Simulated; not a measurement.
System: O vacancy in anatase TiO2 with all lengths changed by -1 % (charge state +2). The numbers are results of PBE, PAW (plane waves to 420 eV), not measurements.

Input file:

Input:
```yaml
crystal:
  lattice:
    - [11.28231051, 0.0, 0.0]
    - [0.0, 11.28231051, 0.0]
    - [0.0, 0.0, 9.60369177]
  atoms:
    - { symbol: Ti, position: [0.0002243, 0.166075, 0.2735284] }
    - { symbol: Ti, position: [-0.0002727, 0.5001439, 0.2530624] }
    - { symbol: Ti, position: [-0.0003313, 0.8326839, 0.2530511] }
    - { symbol: Ti, position: [0.3345764, 0.1665721, 0.2498809] }
    - { symbol: Ti, position: [0.333387, 0.4993291, 0.2490575] }
    - { symbol: Ti, position: [0.3332146, 0.8336262, 0.2487932] }
    - { symbol: Ti, position: [0.6648806, 0.1665486, 0.2502013] }
    - { symbol: Ti, position: [0.6662665, 0.499489, 0.2487438] }
    - { symbol: Ti, position: [0.6658594, 0.8336803, 0.2487499] }
    - { symbol: Ti, position: [-0.003716, -0.0148481, -0.0056307] }
    - { symbol: Ti, position: [-0.0037446, 0.34559, -0.0072188] }
    - { symbol: Ti, position: [-0.0000964, 0.6665075, -0.0063565] }
    - { symbol: Ti, position: [0.3328879, 0.0008292, 0.0007968] }
    - { symbol: Ti, position: [0.3334229, 0.3323059, 0.0006277] }
    - { symbol: Ti, position: [0.3333224, 0.6663873, 0.0002971] }
    - { symbol: Ti, position: [0.6661102, 0.0008106, 0.0008163] }
    - { symbol: Ti, position: [0.6666465, 0.33199, 0.0007634] }
    - { symbol: Ti, position: [0.6664028, 0.6662911, 0.0001713] }
    - { symbol: O, position: [-0.0006431, 0.5011014, 0.0386648] }
    - { symbol: O, position: [0.0001588, 0.8320437, 0.0386045] }
    - { symbol: O, position: [0.3398372, 0.1665572, 0.0435681] }
    - { symbol: O, position: [0.3273567, 0.4989881, 0.0409198] }
    - { symbol: O, position: [0.3282032, 0.8339043, 0.0407432] }
    - { symbol: O, position: [0.6595945, 0.166522, 0.043933] }
    - { symbol: O, position: [0.6727325, 0.4989046, 0.040734] }
    - { symbol: O, position: [0.6706363, 0.834064, 0.0406137] }
    - { symbol: O, position: [0.16745, 0.167201, 0.2956126] }
    - { symbol: O, position: [0.1648565, 0.4927044, 0.2899984] }
    - { symbol: O, position: [0.1647421, 0.8398488, 0.2900357] }
    - { symbol: O, position: [0.4996749, 0.1658139, 0.2945851] }
    - { symbol: O, position: [0.4997896, 0.5009793, 0.2908126] }
    - { symbol: O, position: [0.4996478, 0.8325659, 0.2905688] }
    - { symbol: O, position: [0.8319562, 0.1667432, 0.2959005] }
    - { symbol: O, position: [0.834618, 0.4932247, 0.2899143] }
    - { symbol: O, position: [0.8345805, 0.840038, 0.2898169] }
    - { symbol: O, position: [-0.0048222, 0.0104356, 0.1937855] }
    - { symbol: O, position: [-0.0082884, 0.3217923, 0.1888748] }
    - { symbol: O, position: [-0.0001128, 0.6664313, 0.2097313] }
    - { symbol: O, position: [0.3329292, 0.0000639, 0.2080369] }
    - { symbol: O, position: [0.3341772, 0.3329825, 0.2081692] }
    - { symbol: O, position: [0.3294079, 0.6664801, 0.2076393] }
    - { symbol: O, position: [0.6660725, 0.0000998, 0.2083082] }
    - { symbol: O, position: [0.6655632, 0.3330602, 0.2084299] }
    - { symbol: O, position: [0.6697694, 0.666537, 0.2074427] }
    - { symbol: O, position: [-0.0002766, 0.1662336, 0.4642528] }
    - { symbol: O, position: [-0.0003796, 0.4974607, 0.4559481] }
    - { symbol: O, position: [-0.0003767, 0.8355779, 0.4557435] }
    - { symbol: O, position: [0.3344585, 0.1668702, 0.4604527] }
    - { symbol: O, position: [0.3326393, 0.5006511, 0.4566741] }
    - { symbol: O, position: [0.332726, 0.8324576, 0.4567278] }
    - { symbol: O, position: [0.6647225, 0.1666106, 0.4607233] }
    - { symbol: O, position: [0.6667073, 0.5008149, 0.4565944] }
    - { symbol: O, position: [0.666631, 0.8321435, 0.4565509] }
    - { symbol: Ti, position: [0.1672334, 0.0003042, 0.7490875] }
    - { symbol: Ti, position: [0.167557, 0.3330416, 0.7492109] }
    - { symbol: Ti, position: [0.1681969, 0.6666592, 0.7488588] }
    - { symbol: Ti, position: [0.4994381, -0.0010903, 0.7510292] }
    - { symbol: Ti, position: [0.4999, 0.3341851, 0.7510033] }
    - { symbol: Ti, position: [0.4998052, 0.6663707, 0.7496308] }
    - { symbol: Ti, position: [0.8317284, 0.000208, 0.7491765] }
    - { symbol: Ti, position: [0.8320755, 0.3329955, 0.7490383] }
    - { symbol: Ti, position: [0.8314501, 0.6667076, 0.7488174] }
    - { symbol: Ti, position: [0.1717943, 0.1666628, 0.5030096] }
    - { symbol: Ti, position: [0.1675153, 0.4999932, 0.4997405] }
    - { symbol: Ti, position: [0.1676424, 0.833245, 0.4996501] }
    - { symbol: Ti, position: [0.4995075, 0.1665535, 0.5035846] }
    - { symbol: Ti, position: [0.4996901, 0.5002168, 0.4996908] }
    - { symbol: Ti, position: [0.4996011, 0.8330342, 0.4998446] }
    - { symbol: Ti, position: [0.8274993, 0.1664426, 0.5031437] }
    - { symbol: Ti, position: [0.831684, 0.4998322, 0.4997165] }
    - { symbol: Ti, position: [0.8317184, 0.8330731, 0.4994613] }
    - { symbol: O, position: [0.1672716, 0.0001088, 0.5430382] }
    - { symbol: O, position: [0.1670301, 0.3330794, 0.5429561] }
    - { symbol: O, position: [0.1646273, 0.6667331, 0.5395453] }
    - { symbol: O, position: [0.4994102, -0.00068, 0.5432907] }
    - { symbol: O, position: [0.5000676, 0.3338104, 0.5433607] }
    - { symbol: O, position: [0.4994263, 0.6665351, 0.5420808] }
    - { symbol: O, position: [0.8316775, -0.0000835, 0.5431208] }
    - { symbol: O, position: [0.8321563, 0.3329897, 0.5429605] }
    - { symbol: O, position: [0.8349272, 0.6664984, 0.5396189] }
    - { symbol: O, position: [-0.0004575, -0.0037386, 0.7887055] }
    - { symbol: O, position: [-0.0001339, 0.3374862, 0.7885358] }
    - { symbol: O, position: [-0.0001313, 0.6658868, 0.7907821] }
    - { symbol: O, position: [0.3322006, -0.0026871, 0.7936817] }
    - { symbol: O, position: [0.3326973, 0.3352509, 0.7936469] }
    - { symbol: O, position: [0.3334636, 0.6673339, 0.7923418] }
    - { symbol: O, position: [0.6667155, -0.0018416, 0.7936111] }
    - { symbol: O, position: [0.6670057, 0.335015, 0.7937379] }
    - { symbol: O, position: [0.6660734, 0.6662219, 0.7920743] }
    - { symbol: O, position: [0.1680872, 0.1666532, 0.7091416] }
    - { symbol: O, position: [0.1678543, 0.5003576, 0.7071299] }
    - { symbol: O, position: [0.166418, 0.8329497, 0.7073165] }
    - { symbol: O, position: [0.4991697, 0.1665017, 0.7108573] }
    - { symbol: O, position: [0.4994517, 0.5001004, 0.7078446] }
    - { symbol: O, position: [0.5002822, 0.8329514, 0.7077023] }
    - { symbol: O, position: [0.8315748, 0.1666086, 0.7091708] }
    - { symbol: O, position: [0.8319955, 0.5001268, 0.7071336] }
    - { symbol: O, position: [0.8326108, 0.8329359, 0.7073779] }
    - { symbol: O, position: [0.1594322, 0.0172824, 0.9589587] }
    - { symbol: O, position: [0.1642115, 0.313578, 0.9635077] }
    - { symbol: O, position: [0.1655321, 0.6665453, 0.9566795] }
    - { symbol: O, position: [0.4994907, -0.0024982, 0.9590796] }
    - { symbol: O, position: [0.4999831, 0.3360605, 0.9591875] }
    - { symbol: O, position: [0.4998455, 0.6654722, 0.9599729] }
    - { symbol: O, position: [0.8405427, 0.0105585, 0.964656] }
    - { symbol: O, position: [0.8372766, 0.3148777, 0.9589279] }
    - { symbol: O, position: [0.8340046, 0.6675877, 0.9566321] }
  symmetry: { detect: false }
basis:
  ecutwfc: 420
  ecutrho_ratio: 4
  xc_grid: 2
kpoints:
  mp_grid: { grid: [1, 1, 1] }
hamiltonian:
  xc: pbe
  dispersion: none
  pseudopotentials: { kind: paw }
total_charge: 2
scf:
  occupations: { method: fermi_dirac, width: 0.01 }
  n_extra_bands: 29
  lower_state_search: "off"
relax:
  f_tol: 0.025
  max_steps: 70
  adjacent_minimum: "off"
  escape_saddle: false
output:
  forces: true
```

Output (shortened: later set-up and iteration lines, positions, band rows cut):

```
Relaxation: its limit of steps is 70 (relax.max_steps)
WARN dft: RAYON_NUM_THREADS=4 ignored (pool sized by the plan → 4); use --threads N
Pseudopotentials: kind: paw
Pseudopotential: Ti, paw, valence charge 12
Pseudopotential: O, paw, valence charge 6
Functional definition: PBE
Crystal: 107 atoms, lattice volume = 1222.459 Å³
Basis set: ecut = 420 eV, 23813 PW (Γ), exchange–correlation on 160×160×144 points (8 copies of the dense FFT grid, shifted against one another)
Bands: 457, of which v1, the nominal top of the filled ones, is band 428 counted from 1 (427 counted from 0)
Symmetry: 1 space group operations
k-points: 1
Initial density: superposition of atomic densities (neutral atoms scaled as one to the charged cell's electrons …
Initial wavefunctions: pseudopotential atomic-orbital guess
Eigensolver: davidson (1 slots, one band per worker (no LLC map))
Functional: x = pbe(κ = 0.804, μ = 0.2195149727645171), c = pbe(β = 0.06672455060314922)
SCF iter   1: F=—  HF=-130444.665881 eV  |F-HF|=—  |Δ(HF+E_count)|=         —  Δρ=5.21e-3  dr2=2.61e-1  ethr=1.77e-3  ⟨swp⟩=5.0  Hψ=1764  notcnv=0  defer=2
all-band conjugate gradients solve this SCF's bands
preconditioner: auto → Resta (q_TF=auto, 2.571 Å⁻¹)
SCF iter   2: F=—  HF=-130444.632250 eV  |F-HF|=—  |Δ(HF+E_count)|=   3.36e-2  Δρ=2.30e-3  dr2=5.70e-2  ethr=3.05e-5  ⟨swp⟩=3.0  Hψ=784  notcnv=0  defer=24
SCF iter   3: F=—  HF=-130444.637475 eV  |F-HF|=—  |Δ(HF+E_count)|=   5.22e-3  Δρ=8.52e-4  dr2=1.35e-2  ethr=6.66e-6  ⟨swp⟩=4.0  Hψ=831  notcnv=0  defer=24
SCF iter   4: F=—  HF=-130444.636982 eV  |F-HF|=—  |Δ(HF+E_count)|=   4.93e-4  Δρ=4.72e-4  dr2=4.02e-3  ethr=1.58e-6  ⟨swp⟩=2.0  Hψ=745  notcnv=0  defer=24
SCF iter   5: F=—  HF=-130444.637001 eV  |F-HF|=—  |Δ(HF+E_count)|=   1.88e-5  Δρ=1.92e-4  dr2=7.86e-4  ethr=4.70e-7  ⟨swp⟩=2.0  Hψ=707  notcnv=0  defer=24
SCF iter   6: F=—  HF=-130444.637281 eV  |F-HF|=—  |Δ(HF+E_count)|=   2.80e-4  Δρ=1.71e-4  dr2=3.94e-4  ethr=9.19e-8  ⟨swp⟩=2.0  Hψ=827  notcnv=0  defer=24
SCF iter   7: F=—  HF=-130444.637302 eV  |F-HF|=—  |Δ(HF+E_count)|=   2.09e-5  Δρ=4.48e-5  dr2=3.25e-5  ethr=4.60e-8  ⟨swp⟩=2.0  Hψ=705  notcnv=0  defer=24
SCF iter   8: F=-130444.637320 eV  HF=-130444.637319 eV  |F-HF|=9.55e-7  |Δ(HF+E_count)|=   1.76e-5  Δρ=2.28e-5  dr2=8.43e-6  ethr=1.83e-9  ⟨swp⟩=4.0  Hψ=1397  notcnv=0
SCF 1 converged in 8 iterations: F = -130444.637320 eV  dr2 = 8.43e-6
relax step   1: F+E_penalty+E_count = -130444.63732019 eV  Δ(F+E_penalty+E_count) = +0.000e0 eV  max|allowed force component| = 1.710e0 eV/Å  Δτ_max = 0.0000 Å  (8 SCF iters, dr2 threshold 1.56e-5 eV, accepted)
density extrapolation: transplant  |δρ|_rms = 4.789e-2 e/Å³  SAD shift = 3.480e-2 e/Å³
SCF 2 converged in 5 iterations: F = -130444.837297 eV  dr2 = 9.58e-5
relax step   2: F+E_penalty+E_count = -130444.83729657 eV  Δ(F+E_penalty+E_count) = -2.000e-1 eV  max|allowed force component| = 7.343e-1 eV/Å  Δτ_max = 0.0707 Å  (5 SCF iters, dr2 threshold 1.00e-4 eV, accepted)
density extrapolation: transplant  |δρ|_rms = 4.788e-2 e/Å³  SAD shift = 1.497e-1 e/Å³
SCF 3 converged in 8 iterations: F = -130444.788248 eV  dr2 = 2.32e-5
relax step   3: F+E_penalty+E_count = -130444.78824771 eV  Δ(F+E_penalty+E_count) = +4.905e-2 eV  max|allowed force component| = 5.338e-1 eV/Å  Δτ_max = 0.1770 Å  (8 SCF iters, dr2 threshold 3.37e-5 eV, rejected (line search))
density extrapolation: transplant  |δρ|_rms = 4.797e-2 e/Å³  SAD shift = 1.139e-1 e/Å³
SCF 4 converged in 12 iterations: F = -130444.918085 eV  dr2 = 3.61e-8
relax step   4: F+E_penalty+E_count = -130444.91808468 eV  Δ(F+E_penalty+E_count) = -8.079e-2 eV  max|allowed force component| = 2.275e-1 eV/Å  Δτ_max = 0.0653 Å  (12 SCF iters, accepted)
density extrapolation: transplant  |δρ|_rms = 4.791e-2 e/Å³  SAD shift = 2.353e-2 e/Å³
SCF 5 converged in 7 iterations: F = -130444.932994 eV  dr2 = 1.50e-6
relax step   5: F+E_penalty+E_count = -130444.93299394 eV  Δ(F+E_penalty+E_count) = -1.491e-2 eV  max|allowed force component| = 2.893e-2 eV/Å  Δτ_max = 0.0220 Å  (7 SCF iters, dr2 threshold 4.97e-6 eV, accepted)
density extrapolation: transplant  |δρ|_rms = 4.792e-2 e/Å³  SAD shift = 6.406e-3 e/Å³
SCF 6 converged in 8 iterations: F = -130444.933747 eV  dr2 = 2.08e-8
relax step   6: F+E_penalty+E_count = -130444.93374704 eV  Δ(F+E_penalty+E_count) = -7.531e-4 eV  max|allowed force component| = 9.889e-3 eV/Å  Δτ_max = 0.0051 Å  (8 SCF iters, accepted)
SCF converged after 8 iterations
Free energy (F): -130444.933747 eV
Harris-Foulkes:  -130444.933747 eV  (|F-HF|=1.14e-8)
Internal energy: -130444.933747 eV  (E = F + TS)
E sigma→0 (E₀):  -130444.933747 eV
Fermi energy:    8.396957 eV
--- Per-component energies (eV) ---
  E_band       = -8227.487770
  E_kinetic    = 22271.541338
  E_local      = -64384.079577  (includes V_loc(G=0)·N_el)
  E_nonlocal   = 3487.825737
  E_hartree    = 25025.539929
  E_xc         = -8781.669610
  E_vxc        = -11119.780511  (∫ρ·V_xc dr)
  E_paw        = -48841.513886  (= ΣΔE_a)
  E_vpaw       = -8534.253675  (= ΣTr[D̂ρ^β])
  E_aug_tail   = 0.178313  (compensation charges beyond the density's cutoff)
  E_ewald      = -59222.755990
  E_smearing   = -0.000000  (= −TS)
  E_closure    = 0.000000  (closes the sum)
  E_deformation_potential = 34.568709  (in the stress; not in F)
  Σ components = -130444.933747   (vs F -130444.933747, Δ=0.00e0)
  [band-id]    e_kinetic+e_local+e_nonlocal+2·e_hartree+e_vxc+e_vpaw+e_augmentation_tail = -8227.488519   (vs E_band -8227.487770, Δ=-7.49e-4)
--- Forces (eV/Å), atoms counted from 1 ---
  atom   1  Ti    -0.00440009    -0.00098627     0.00988897
  atom   2  Ti    -0.00186851     0.00207033     0.00072073
  atom   3  Ti    -0.00152695     0.00080201    -0.00033012
  atom   4  Ti     0.00061965     0.00037531     0.00227306
  atom   5  Ti    -0.00180987    -0.00100493    -0.00145332
  atom   6  Ti    -0.00017110     0.00308545    -0.00273384
  atom   7  Ti     0.00051343     0.00099082     0.00120343
  atom   8  Ti     0.00193261    -0.00277959    -0.00419984
  atom   9  Ti     0.00067660     0.00423486    -0.00439862
  atom  10  Ti    -0.00075902    -0.00308971     0.00423563
  atom  11  Ti    -0.00080243     0.00195639     0.00096419
  atom  12  Ti     0.00038338     0.00028617     0.00236620
  atom  13  Ti     0.00461147    -0.00044461    -0.00106129
  atom  14  Ti     0.00451742    -0.00237248     0.00019964
  atom  15  Ti     0.00094383    -0.00036194    -0.00000224
  atom  16  Ti     0.00146404    -0.00052824     0.00157006
  atom  17  Ti     0.00031383    -0.00238459     0.00284576
  atom  18  Ti     0.00072911    -0.00074351     0.00244693
  atom  19  O      0.00036325     0.00032046    -0.00111840
  atom  20  O      0.00039641     0.00114825     0.00007468
  atom  21  O     -0.00098680    -0.00024241    -0.00048150
  atom  22  O     -0.00006695     0.00093661    -0.00043794
  atom  23  O     -0.00000615    -0.00232827     0.00053133
  atom  24  O     -0.00008828    -0.00039929     0.00032419
  atom  25  O      0.00060144     0.00213218     0.00039535
  atom  26  O     -0.00001489    -0.00260617     0.00121923
  atom  27  O     -0.00052355     0.00038292    -0.00004220
  atom  28  O     -0.00075974    -0.00081456     0.00019762
  atom  29  O     -0.00240808    -0.00050967    -0.00092882
  atom  30  O     -0.00178863     0.00073200     0.00138907
  atom  31  O     -0.00117397     0.00026974     0.00090597
  atom  32  O     -0.00130563     0.00087159     0.00065531
  atom  33  O      0.00302521     0.00017773    -0.00048630
  atom  34  O      0.00139267     0.00015169    -0.00108502
  atom  35  O      0.00248589    -0.00099781    -0.00075730
  atom  36  O      0.00064560     0.00460369    -0.00236493
  atom  37  O      0.00086891    -0.00404235    -0.00051156
  atom  38  O     -0.00076709     0.00094771    -0.00062496
  atom  39  O      0.00001159    -0.00385800    -0.00032334
  atom  40  O     -0.00106945     0.00350031     0.00069665
  atom  41  O     -0.00007632     0.00027143     0.00015445
  atom  42  O     -0.00072980    -0.00232392     0.00111301
  atom  43  O      0.00004742     0.00120239     0.00105396
  atom  44  O     -0.00060137     0.00084043    -0.00105160
  atom  45  O      0.00087409     0.00209057    -0.00300931
  atom  46  O      0.00012794     0.00003777    -0.00000584
  atom  47  O      0.00033067    -0.00078650     0.00022949
  atom  48  O     -0.00012820     0.00096137    -0.00005676
  atom  49  O     -0.00025251    -0.00070735    -0.00016853
  atom  50  O     -0.00144167    -0.00148631    -0.00034344
  atom  51  O     -0.00045802     0.00053584    -0.00063319
  atom  52  O      0.00095405    -0.00059883     0.00096302
  atom  53  O      0.00135699    -0.00118295     0.00084524
  atom  54  Ti     0.00051997     0.00139229    -0.00381590
  atom  55  Ti     0.00149929     0.00055741    -0.00362694
  atom  56  Ti     0.00022277     0.00076756     0.00200799
  atom  57  Ti     0.00087554     0.00076825    -0.00029954
  atom  58  Ti     0.00103252     0.00075066     0.00015897
  atom  59  Ti     0.00079602     0.00097535    -0.00246364
  atom  60  Ti    -0.00400437     0.00142895    -0.00396449
  atom  61  Ti    -0.00359601    -0.00113520    -0.00316739
  atom  62  Ti    -0.00130865     0.00086711     0.00042228
  atom  63  Ti     0.00137684    -0.00144558    -0.00200652
  atom  64  Ti    -0.00002568    -0.00310567    -0.00045285
  atom  65  Ti     0.00114123     0.00219487     0.00072848
  atom  66  Ti     0.00212755    -0.00224363    -0.00106343
  atom  67  Ti     0.00285592    -0.00144722     0.00453574
  atom  68  Ti     0.00332352     0.00078716     0.00478889
  atom  69  Ti    -0.00271386    -0.00208425    -0.00094991
  atom  70  Ti    -0.00157839    -0.00230133     0.00163586
  atom  71  Ti    -0.00269627     0.00284541     0.00264761
  atom  72  O      0.00059441    -0.00258779     0.00254156
  atom  73  O      0.00015942     0.00226708    -0.00016631
  atom  74  O      0.00015506    -0.00007658    -0.00136052
  atom  75  O      0.00036268    -0.00128866    -0.00093146
  atom  76  O      0.00050440     0.00095331    -0.00062695
  atom  77  O      0.00049476     0.00008825     0.00035314
  atom  78  O      0.00027695    -0.00252666     0.00066759
  atom  79  O      0.00051133     0.00188946    -0.00090063
  atom  80  O      0.00002338     0.00001763    -0.00228080
  atom  81  O      0.00153666     0.00308570     0.00152171
  atom  82  O      0.00047715    -0.00322218    -0.00009743
  atom  83  O      0.00018387    -0.00058122     0.00133860
  atom  84  O     -0.00478768     0.00069533     0.00078665
  atom  85  O     -0.00365604     0.00070555     0.00035076
  atom  86  O     -0.00216907     0.00096658     0.00011493
  atom  87  O      0.00071836    -0.00008412    -0.00156961
  atom  88  O      0.00075253     0.00087494    -0.00165338
  atom  89  O      0.00053574     0.00091064    -0.00084523
  atom  90  O     -0.00255001     0.00155508     0.00039804
  atom  91  O      0.00005746     0.00147526     0.00024201
  atom  92  O      0.00052732    -0.00049173     0.00010077
  atom  93  O     -0.00078011     0.00065463    -0.00030468
  atom  94  O     -0.00003122     0.00170215    -0.00093610
  atom  95  O      0.00000751     0.00012767    -0.00170790
  atom  96  O      0.00214401     0.00106193     0.00187537
  atom  97  O     -0.00079421     0.00152199    -0.00050007
  atom  98  O     -0.00078222     0.00007761    -0.00002738
  atom  99  O     -0.00051744    -0.00104586     0.00020628
  atom 100  O     -0.00316351    -0.00108294     0.00092402
  atom 101  O      0.00136331    -0.00079448    -0.00266175
  atom 102  O     -0.00161664     0.00061517     0.00024046
  atom 103  O     -0.00058232    -0.00208540     0.00000694
  atom 104  O      0.00010549    -0.00012986     0.00039710
  atom 105  O      0.00344070    -0.00044340    -0.00164527
  atom 106  O      0.00311778    -0.00165415    -0.00064972
  atom 107  O     -0.00065732    -0.00104131     0.00081227
  max |Σ_I F_I| component: 1.88e-5 eV/Å
--- Band table ---
  band table: none
--- Relaxed structure (6 steps of the walk, 5 accepted, 0 SCFs on fresh bases) ---
  F+E_penalty+E_count = -130444.93374704 eV   max|allowed force component| = 9.889e-3 eV/Å
```
